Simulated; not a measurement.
**MoS2 (R3m, No. 160, 3 atoms in the cell; start mp-1434; the 3R stacking; the common 2H polytype has another space group)**

Level of theory: HSE06 (PAW).

Numerical settings: plane-wave cutoff 460 eV, 10×10×10 k mesh, Fermi–Dirac smearing 0.01 eV, no spin polarisation, scalar-relativistic PAW data made under PBE.

Cell (relaxed with PBEsol):

```cif
data_Mo3S6
_chemical_formula_sum 'Mo3 S6'
_space_group_name_H-M_alt 'R3m :H'
_space_group_IT_number 160
_space_group_name_Hall 'R 3 -2"'
_cell_length_a 3.14311
_cell_length_b 3.14311
_cell_length_c 18.85718
_cell_angle_alpha 90.000
_cell_angle_beta 90.000
_cell_angle_gamma 120.000
loop_
_atom_site_label
_atom_site_type_symbol
_atom_site_symmetry_multiplicity
_atom_site_Wyckoff_symbol
_atom_site_fract_x
_atom_site_fract_y
_atom_site_fract_z
_atom_site_occupancy
Mo1 Mo 3 a 0.00000 0.00000 0.00023 1
S1 S 3 a 0.00000 0.00000 0.58425 1
S2 S 3 a 0.00000 0.00000 0.74950 1
```
(The calculation used a cell of 3 atoms; values per cell refer to that cell.)

band gap: 1.62 eV
smallest direct gap on the k points sampled: 2.54 eV (near K; the mesh misses K itself, where the direct gap is smaller)
Γ–Γ gap: 4.17 eV

Note: cell and atoms aren't relaxed at this level (largest force component 0.26 eV/Å); the cell has widely spaced layers and the level no dispersion term, so their spacing and the moduli can rest on weak binding.

Spin–orbit coupling is not included.

Static lattice: no zero-point or thermal effects.

A start named mp-… is a Materials Project structure, which need not be a measured phase.
